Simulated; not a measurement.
**Be2C, response to strain**

Start from Be₂C (space group Fm-3m, No. 225; a = 4.311 Å). Axes: x, y, z lie along the cube axes.

Strains are applied to the cell and any free atomic positions relax; under biaxial strain the out-of-plane vector relaxes too.

Computed with PBEsol (PAW; 420 eV plane waves; no SOC).

```json
[
 {"biaxial strain, plane normal [001], relaxed out of plane (%)": "-3", "band gap (eV)": "0.85"},
 {"biaxial strain, plane normal [001], relaxed out of plane (%)": "-2.5", "band gap (eV)": "?"},
 {"biaxial strain, plane normal [001], relaxed out of plane (%)": "-2", "band gap (eV)": "0.93"},
 {"biaxial strain, plane normal [001], relaxed out of plane (%)": "-1.5", "band gap (eV)": "0.97"},
 {"biaxial strain, plane normal [001], relaxed out of plane (%)": "-1", "band gap (eV)": "1.00"},
 {"biaxial strain, plane normal [001], relaxed out of plane (%)": "-0.5", "band gap (eV)": "1.04"},
 {"biaxial strain, plane normal [001], relaxed out of plane (%)": "0", "band gap (eV)": "1.08"}
]
```

Question: Fit E_g = E₀ + Dε (ε in %) to the rows shown and predict the withheld row.

Answer: Least squares on the printed values gives E₀ = 1.08 eV, D = 75.7 meV per % of strain (largest residual 0.00 eV); this predicts 0.89 eV, and the run gives 0.89 eV, in agreement.

Whether these cells are dynamically stable was not tested.
